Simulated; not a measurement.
## Au: x(Cu) = 0.25, 4 atoms, C2/m

Start from Au in the fcc (Cu type) structure (space group Fm-3m, No. 225; a = 4.157 Å).

The other end (x = 1) is Cu in the fcc (Cu type) structure (space group Fm-3m, No. 225): 11.96 Å³/atom, gap zero.

Modification: a fraction x = 0.25 of the Au sites is given to Cu, ordered in a cell of 4 atoms (starting symmetry C2/m) and fully relaxed.

All numbers come from an electronic-structure code, PBE, PAW, cutoff 420 eV, spin-orbit coupling left out. Γ-centred 17×17×10 mesh, Fermi–Dirac width 0.05 eV, for the changed cell.

| quantity | base | changed | shift |
|---|---|---|---|
| density | 18.21 g/cm³ | 16.33 g/cm³ | -1.88 g/cm³ |
| shortest interatomic distance | 2.940 Å | 2.717 Å | -0.2224 Å |
| band gap | zero | zero | – |
| mixing energy (to 0.01 eV only: unlike meshes or grids) | – | 0.00 eV/atom | – |
| deviation of the volume from the linear (Vegard-type) interpolation | – | +1.1 % | – |

Cost of the whole job for the changed cell (relaxation, final SCF and bands): around 16 core-minutes (rough).

These are small ordered cells, not random alloys; other orderings at the same x differ. No phonon test of stability was made. The final runs are not spin-polarised.
